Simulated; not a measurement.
Migration barriers of vacancies in nitrides: PBE bands (plane waves to 420 eV, PAW, climbing-image NEB) beside r2SCAN single points (500 eV) at the PBE geometries. Forward barriers of single hops from the lowest site run, static nuclei, no finite-size correction. The rows are a random draw from the bands that converged and passed our checks of state and shape. Saddle orders were checked for a part of the study's bands only and are not shown. Vacancies start on their lattice site; split forms were not set up. Charge states are imposed.

```
Defect                                                                                          Route  Hop (Å), direction in the unit cell  End over start, densest mesh run (eV)                               Cell and PBE mesh  r2SCAN k-points  PBE (eV)  r2SCAN (eV)
------------------------------------  ---------------------------------------------------------------  -----------------------------------  -------------------------------------  ----------------------------------------------  ---------------  --------  -----------
Ge vacancy in beta Ge3N4, charge -4                                a nearby Ge jumps into the vacancy       2.94 along (0.00, 0.00, -0.94)                                   0.00  84 sites, one k-point at (0.250, 0.250, 0.250)        same mesh      1.43            …
N vacancy in wurtzite AlN, charge +3                                a nearby N jumps into the vacancy       3.15 along (-1.01, 0.00, 0.00)                                   0.00                                    192 sites, Γ        same mesh      2.91         3.27
N vacancy in beta Si3N4, charge +1    a nearby N jumps into the vacancy (strongly reconstructed ends)      2.84 along (-0.30, 0.03, -0.50)                                   0.12                                    224 sites, Γ        same mesh      5.04         5.52
N vacancy in BN (P6_3mc), charge +1                                 a nearby N jumps into the vacancy       2.55 along (0.33, 0.66, -0.49)                                   0.00                                    128 sites, Γ        same mesh      7.09         7.42
Mo vacancy in MoN (P-6m2), charge 0                                a nearby Mo jumps into the vacancy        2.86 along (0.99, 0.99, 0.00)                                   0.00                 54 sites, 2×2×2 shifted along c        same mesh      2.67            …
N vacancy in wurtzite AlN, charge -1                                a nearby N jumps into the vacancy      3.18 along (-0.70, -0.35, 0.51)                                   0.00                                    192 sites, Γ        same mesh      2.50         2.74
N vacancy in wurtzite AlN, charge +3                                a nearby N jumps into the vacancy      3.13 along (-0.68, -0.34, 0.51)                                   0.00                                    192 sites, Γ        same mesh      2.73         2.95
N vacancy in BN (P6_3mc), charge +1                                 a nearby N jumps into the vacancy       2.52 along (0.00, -0.98, 0.00)                                   0.00                                    128 sites, Γ        same mesh      6.67         6.94
```

Question: Fill in the missing entries.

Answer: 
- Mo vacancy in MoN (P-6m2), charge 0, r2SCAN (eV): 2.60
- Ge vacancy in beta Ge3N4, charge -4, r2SCAN (eV): 1.68
